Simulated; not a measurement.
Antifluorite K2Te

Computed with rVV10 (plane waves, PAW).

Settings: plane-wave cutoff 500 eV, scalar-relativistic PAW data made under PBE.

Cell: relaxed at this level.

| Property | Value |
|---|---|
| equilibrium volume per atom | 44.92 Å³/atom |
| equilibrium lattice constant a | 8.138 Å |

Note: the relaxation could not lower the start's symmetry, so the cell can be a saddle point above a distorted one.

Spin–orbit coupling is not included.

Computed values are for the static lattice.

The result took very roughly 40 core-seconds.

The program is an electronic-structure code.
